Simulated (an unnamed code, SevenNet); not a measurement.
For BaTiO3 (P6₃/mmc, No. 194, 30 atoms in the cell; start mp-5933), the machine-learned potential SevenNet-0 (trained on PBE and PBE+U data) gives:

- lattice parameter a = 5.788 Å
- c axis length = 14.098 Å

What does PBEsol in the unnamed code (plane waves, PAW) give for the same quantities?


- lattice constant a: 5.687 Å (drops by 1.7 %)
- lattice parameter c: 13.877 Å (decreases by 1.6 %)

Changes are worked out from the printed values.

Unless a cell is named, each level is at its own relaxed cell.

Caveats: the relaxation could not lower the start's symmetry, so the cell can be a saddle point above a distorted one (SevenNet-0). The unnamed code's density-functional and Hartree–Fock values are scalar-relativistic unless marked +SOC, with PAW data made under PBE.

A start named mp-… is a Materials Project structure, which need not be a measured phase.

The unnamed code is an electronic-structure program.
